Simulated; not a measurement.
**GaAs with two functionals**

Consider GaAs in the zinc blende structure (space group F-43m, No. 216; a = 5.746 Å).

(Cell as relaxed with PBE.)

Levels (PAW, earlier PAW set): PBE (420 eV, no SOC); PBEsol (420 eV, spin-orbit coupling left out).

Each level relaxes its own structure.

```tsv
quantity	PBE	PBEsol
volume per atom	23.71 Å³	…
lattice parameter a	5.746 Å	…
band gap	0.16 eV	…
gap character	direct at Γ	…
```

**Question.** Given the PBE results, estimate those of PBEsol.

**Answer.** 
- volume per atom, PBEsol: 22.66 Å³
- lattice parameter a, PBEsol: 5.659 Å
- band gap, PBEsol: 0.42 eV
- gap character, PBEsol: direct at Γ

PBE's volume per atom lies 1.057 Å³ above PBEsol's (4.7 %); PBE's lattice parameter a lies 0.087 Å above PBEsol's (1.5 %); PBE's band gap lies 0.26 eV below PBEsol's; the two agree on the gap character. Neither level is exact; PBEsol is the comparison here, not a measurement.

No phonon test of stability was made. The zero or small gap of GaAs can change with the level of theory.
